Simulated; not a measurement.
How far to go with the plane-wave cutoff: TaBeB (P3m1, 3 atoms in the cell)

```xyz
3
Lattice="3.2401 0.0000 0.0000 -1.6201 2.8061 0.0000 0.0000 0.0000 3.2364" Properties=species:S:1:pos:R:3 pbc="T T T"
Ta     0.0000     0.0000     0.0500
Be     0.0000     1.8707     1.6182
B      1.6201     0.9354     1.6182
```

Method of the run: LDA (PW92), default PAW files made with PBE (plane waves).

Base settings: basis.ecutwfc = 420 eV; kpoints.mp_grid.grid = 12 12 10; hamiltonian.xc = lda; hamiltonian.pseudopotentials = {kind: paw} (the program's default PAW files); scf.occupations.method = fermi_dirac; scf.occupations.width = 0.1 eV.

The second cell is the first with its lattice scaled by 0.98.

The mesh stays at the base's, so the ladder's end is converged at best in this setting alone.

The first pressure column holds the program's estimate of the finite-basis (Pulay) stress, which hides part of the cutoff error; the other is without it.

Only quantities that move along the ladder and can be compared are tabulated.

The count of work is k-points × plane waves × bands × iterations; it is no time. 

The starting cell comes from a database of computed structures (which also holds hypothetical and non-ambient phases and stackings), without a prior relaxation at this level. Its lattice was rescaled by up to half a per cent. One atom was moved a little off its site on purpose. Spin polarisation is off. In the base run, with a pressure of about -6 GPa the cell is away from its equilibrium volume at this level.

Steps (basis.ecutwfc): 145 eV; 170 eV; 190 eV; 210 eV; 230 eV; 250 eV; 295 eV; 335 eV; 380 eV; 420 eV; 460 eV; 505 eV; 565 eV; 630 eV; 735 eV; 840 eV; 1010 eV.

What is the coarsest basis.ecutwfc that holds the pressure within 0.05 GPa of the last step, with all finer ones?

380 eV, at 0.24 of the last step's count of work; the step before is off by 0.06 GPa.

What is the coarsest basis.ecutwfc that holds the free energy within 0.5 meV/atom of the last step, with all finer ones?

505 eV, at 0.35 of the last step's count of work; the step before is off by 0.56 meV/atom.

What is the coarsest basis.ecutwfc that holds the energy of the compressed cell less the first within 0.5 meV/atom of the last step, with all finer ones?

335 eV, at 0.19 of the last step's count of work; the step before is off by 1.6 meV/atom.

| basis.ecutwfc | free energy less the last step's (meV/atom) | energy of the compressed cell less the first (meV/atom) | pressure (GPa) | pressure without the Pulay estimate (GPa) | largest difference of a force vector from the last step's (eV/Å) | count of work / last |
|---|---|---|---|---|---|---|
| 145 eV | 4008.57 | -3.69 | -8.47 | -210.42 | 0.336 | 0.050 |
| 170 eV | 1782.35 | 1.57 | -6.84 | -116.35 | 0.037 | 0.066 |
| 190 eV | 906.74 | 10.36 | -5.62 | -70.19 | 0.102 | 0.080 |
| 210 eV | 456.36 | 6.77 | -6.32 | -42.05 | 0.090 | 0.097 |
| 230 eV | 229.23 | 7.14 | -5.71 | -25.50 | 0.043 | 0.11 |
| 250 eV | 116.47 | 8.19 | -5.59 | -16.18 | 0.007 | 0.12 |
| 295 eV | 28.80 | 6.28 | -6.11 | -8.66 | 0.011 | 0.16 |
| 335 eV | 10.41 | 5.01 | -6.45 | -7.38 | 0.003 | 0.19 |
| 380 eV | 3.22 | 4.83 | -6.48 | -6.85 | 0.000 | 0.24 |
| 420 eV | 1.10 | 4.75 | -6.50 | -6.62 | 0.000 | 0.27 |
| 460 eV | 0.56 | 4.74 | -6.50 | -6.53 | 0.000 | 0.31 |
| 505 eV | 0.44 | 4.73 | -6.50 | -6.51 | 0.000 | 0.35 |
| 565 eV | 0.34 | 4.73 | -6.51 | -6.52 | 0.000 | 0.41 |
| 630 eV | 0.21 | 4.72 | -6.51 | -6.52 | 0.000 | 0.48 |
| 735 eV | 0.09 | 4.70 | -6.51 | -6.52 | 0.000 | 0.60 |
| 840 eV | 0.04 | 4.70 | -6.51 | -6.52 | 0.000 | 0.77 |
| 1010 eV | 0.00 | 4.69 | -6.51 | -6.52 | 0.000 | 1.0 |

The energy difference between the two cells stays within 1 meV/atom of the last step's from 335 eV on, the total only from 460 eV on: much of the error is common to both cells and cancels.

At the lowest cutoff the pressure without the Pulay estimate lies 204 GPa under the last step's, the usual sign of Pulay stress in an incomplete plane-wave basis.

Keys are those of the program.
